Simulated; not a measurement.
Method: PBE (plane waves to 420 eV, PAW).

Electrostatic potential energy of an electron, averaged over planes parallel to the surface, in eV from the highest filled level, for the (115) surface of silicon, 2 pairs of surface atoms bonded, Cl on a paired Si at depth 1.1 Å, H on the other 5 dangling bonds (bottom of the slab: built like the top, H on every dangling bond, free):

```json
[
 {"z (Å)": "4.08", "V (eV)": "4.96"},
 {"z (Å)": "4.37", "V (eV)": "4.96"},
 {"z (Å)": "4.67", "V (eV)": "4.96"},
 {"z (Å)": "4.96", "V (eV)": "4.96"},
 {"z (Å)": "5.25", "V (eV)": "4.96"},
 {"z (Å)": "5.54", "V (eV)": "4.96"},
 {"z (Å)": "5.83", "V (eV)": "4.96"},
 {"z (Å)": "6.12", "V (eV)": "4.96"},
 {"z (Å)": "6.42", "V (eV)": "4.96"},
 {"z (Å)": "6.71", "V (eV)": "4.95"},
 {"z (Å)": "7.00", "V (eV)": "4.94"},
 {"z (Å)": "7.29", "V (eV)": "4.92"},
 {"z (Å)": "7.58", "V (eV)": "4.85"},
 {"z (Å)": "7.87", "V (eV)": "4.70"},
 {"z (Å)": "8.17", "V (eV)": "4.22"},
 {"z (Å)": "8.46", "V (eV)": "3.84"},
 {"z (Å)": "8.75", "V (eV)": "3.57"},
 {"z (Å)": "9.04", "V (eV)": "2.05"},
 {"z (Å)": "9.33", "V (eV)": "0.05"},
 {"z (Å)": "9.62", "V (eV)": "-1.03"},
 {"z (Å)": "9.92", "V (eV)": "-2.25"},
 {"z (Å)": "10.21", "V (eV)": "-3.47"},
 {"z (Å)": "10.50", "V (eV)": "-4.16"},
 {"z (Å)": "10.79", "V (eV)": "-4.56"},
 {"z (Å)": "11.08", "V (eV)": "-4.83"},
 {"z (Å)": "11.37", "V (eV)": "-4.93"},
 {"z (Å)": "11.67", "V (eV)": "-4.66"},
 {"z (Å)": "11.96", "V (eV)": "-4.39"},
 {"z (Å)": "12.25", "V (eV)": "-4.27"},
 {"z (Å)": "12.54", "V (eV)": "-4.34"},
 {"z (Å)": "12.83", "V (eV)": "-4.25"},
 {"z (Å)": "13.12", "V (eV)": "-4.18"},
 {"z (Å)": "13.42", "V (eV)": "-4.36"},
 {"z (Å)": "13.71", "V (eV)": "-4.39"},
 {"z (Å)": "14.00", "V (eV)": "-4.22"},
 {"z (Å)": "14.29", "V (eV)": "-4.20"},
 {"z (Å)": "14.58", "V (eV)": "-4.36"},
 {"z (Å)": "14.87", "V (eV)": "-4.34"},
 {"z (Å)": "15.17", "V (eV)": "-4.21"},
 {"z (Å)": "15.46", "V (eV)": "-4.29"},
 {"z (Å)": "15.75", "V (eV)": "-4.41"},
 {"z (Å)": "16.04", "V (eV)": "-4.29"},
 {"z (Å)": "16.33", "V (eV)": "-4.21"},
 {"z (Å)": "16.62", "V (eV)": "-4.34"},
 {"z (Å)": "16.92", "V (eV)": "-4.36"},
 {"z (Å)": "17.21", "V (eV)": "-4.19"},
 {"z (Å)": "17.50", "V (eV)": "-4.22"},
 {"z (Å)": "17.79", "V (eV)": "-4.40"},
 {"z (Å)": "18.08", "V (eV)": "-4.38"},
 {"z (Å)": "18.37", "V (eV)": "-4.20"},
 {"z (Å)": "18.67", "V (eV)": "-4.24"},
 {"z (Å)": "18.96", "V (eV)": "-4.32"},
 {"z (Å)": "19.25", "V (eV)": "-4.25"},
 {"z (Å)": "19.54", "V (eV)": "-4.39"},
 {"z (Å)": "19.83", "V (eV)": "-4.69"},
 {"z (Å)": "20.12", "V (eV)": "-4.98"},
 {"z (Å)": "20.42", "V (eV)": "-4.85"},
 {"z (Å)": "20.71", "V (eV)": "-4.53"},
 {"z (Å)": "21.00", "V (eV)": "-4.11"},
 {"z (Å)": "21.29", "V (eV)": "-3.44"},
 {"z (Å)": "21.58", "V (eV)": "-2.28"},
 {"z (Å)": "21.87", "V (eV)": "-1.17"},
 {"z (Å)": "22.17", "V (eV)": "-0.55"},
 {"z (Å)": "22.46", "V (eV)": "0.89"},
 {"z (Å)": "22.75", "V (eV)": "2.38"},
 {"z (Å)": "23.04", "V (eV)": "3.04"},
 {"z (Å)": "23.33", "V (eV)": "3.99"},
 {"z (Å)": "23.62", "V (eV)": "4.78"},
 {"z (Å)": "23.92", "V (eV)": "5.04"},
 {"z (Å)": "24.21", "V (eV)": "5.14"},
 {"z (Å)": "24.50", "V (eV)": "5.18"},
 {"z (Å)": "24.79", "V (eV)": "5.19"},
 {"z (Å)": "25.08", "V (eV)": "5.20"},
 {"z (Å)": "25.37", "V (eV)": "5.20"},
 {"z (Å)": "25.67", "V (eV)": "5.20"},
 {"z (Å)": "25.96", "V (eV)": "5.20"},
 {"z (Å)": "26.25", "V (eV)": "5.20"},
 {"z (Å)": "26.54", "V (eV)": "5.20"},
 {"z (Å)": "26.83", "V (eV)": "5.20"},
 {"z (Å)": "27.12", "V (eV)": "5.20"},
 {"z (Å)": "27.42", "V (eV)": "5.20"}
]
```

Model: 60-atom slab, 15.2 Å thick at the start with caps and adatoms, 4x3x1 mesh, Fermi-Dirac 0.025 eV, dipole correction, 8 atoms held, the rest relaxed; no symmetry held; no spin, no spin-orbit, no U. In PBE it is, or lies within 0.01 eV a 1x1 cell of, the lowest of the 3 structures of its composition computed so far; subsurface sites and larger cells were not tried.

The vacuum level lies 5.20 eV above the highest filled level over the top face and 4.96 eV above it under the bottom face.
